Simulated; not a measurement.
Response to strain in CsPbCl3

Start from CsPbCl3 in the cubic perovskite structure (space group Pm-3m, No. 221).

CsPbCl3 has the cubic space group Pm-3m (No. 221), the cubic perovskite structure, Pearson symbol cP5. Lattice parameters: a = b = c = 5.7356 Å, α = β = γ = 90.00°. Cs on 1a is coordinated by 12 Cl at 4.056 Å (cuboctahedral). Pb on 1b sees 6 Cl at 2.868 Å (octahedral). Cl on 3c has 2 Pb at 2.868 Å and 4 Cs at 4.056 Å (octahedral). (Neighbours: up to the widest gap in distance over summed covalent radii, below 1.35, at either atom; cation-cation and far metal-metal contacts left out.)

Strains are applied to the cell and any free atomic positions relax.

Level of theory: Kohn–Sham DFT with the PBE functional, run with PAW and 420 eV plane waves, no spin-orbit coupling.

Notes on the quantities. energy relative to the base: free energy F; electron mass: degenerate bands, along [100].

```json
[
 {"variant": "base", "energy relative to the base": "0 meV/atom", "pressure": "0.00 GPa", "shortest interatomic distance": "2.868 Å", "electron mass": "0.12, 0.93, 0.93 mₑ (at R)"},
 {"variant": "isotropic strain +0.60 %", "energy relative to the base": "+0.8 meV/atom", "pressure": "-0.38 GPa", "shortest interatomic distance": "2.885 Å", "electron mass": "0.12, 0.96, 0.96 mₑ (at R)"},
 {"variant": "isotropic strain +1.20 %", "energy relative to the base": "+3.2 meV/atom", "pressure": "-0.72 GPa", "shortest interatomic distance": "2.902 Å", "electron mass": "0.13, 0.99, 0.99 mₑ (at R)"},
 {"variant": "isotropic strain +1.80 %", "energy relative to the base": "+7.0 meV/atom", "pressure": "-1.03 GPa", "shortest interatomic distance": "2.919 Å", "electron mass": "0.13, 1.0, 1.0 mₑ (at R)"},
 {"variant": "isotropic strain +2.40 %", "energy relative to the base": "+12 meV/atom", "pressure": "-1.32 GPa", "shortest interatomic distance": "2.937 Å", "electron mass": "0.13, 1.0, 1.0 mₑ (at R)"},
 {"variant": "isotropic strain +3.00 %", "energy relative to the base": "+19 meV/atom", "pressure": "-1.57 GPa", "shortest interatomic distance": "2.954 Å", "electron mass": "0.13, 1.1, 1.1 mₑ (at R)"}
]
```

Spin-orbit coupling, missing from the scalar runs, can matter with Pb. Masses are band curvatures over ±0.01 Å⁻¹ around the edge. Stability against distortions was not tested. Many cubic perovskites are stable only at high temperature; tilts and polar distortions were not tested. This is not the structure that CsPbCl3 has at room temperature and ambient pressure.
